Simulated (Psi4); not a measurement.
Psi4 1.11, B3LYP/cc-pvdz: Ca(amdMe)2 (CC1[N](C)[Ca]2([N](C)C(C)=[N]->2C)<-[N]=1C), 31 atoms. The geometry is a generated start, not checked to be a minimum at this level.

| Property | Result |
|---|---|
| task | energy |
| method | b3lyp |
| basis | cc-pvdz |
| scf_type | df (default) |
| guess | auto, which took SAD (default) |
| diis_max_vecs | 10 (default) |
| scf_initial_accelerator | adiis (default) |
| e_convergence | 1e-06 (default) |
| d_convergence | 1e-06 (default) |
| dft_radial_points | 75 (default) |
| dft_spherical_points | 302 (default) |
| basis functions | 285 |
| grid points | 649019 |

On 4 threads. Build: conda-forge: OpenMP (LLVM), MKL, Libint2. Single runs; times are not shown.

Values of memory tried: 8 GB, 4 GB, 2 GB, 1 GB, 0.5 GB, 0.3 GB.

Problem. Which of these memory settings still run, and by which path?

Solution. It runs down to 0.3 GB, the lowest tried, with the same result. At 8 GB: SCF: fitted integrals in core. From 1 GB down: SCF: fitted integrals on disk.

```
memory                           path  peak memory
------  -----------------------------  -----------
8 GB    SCF: fitted integrals in core      4.2 GiB
4 GB    SCF: fitted integrals in core      2.7 GiB
2 GB    SCF: fitted integrals in core      1.8 GiB
1 GB    SCF: fitted integrals on disk      1.3 GiB
0.5 GB  SCF: fitted integrals on disk     0.92 GiB
0.3 GB  SCF: fitted integrals on disk     0.79 GiB
```

Peak memory is the kernel's count for the largest process, libraries included and scratch files not. The peak passes the setting at 1 GB, 0.5 GB, 0.3 GB: it is no hard cap.
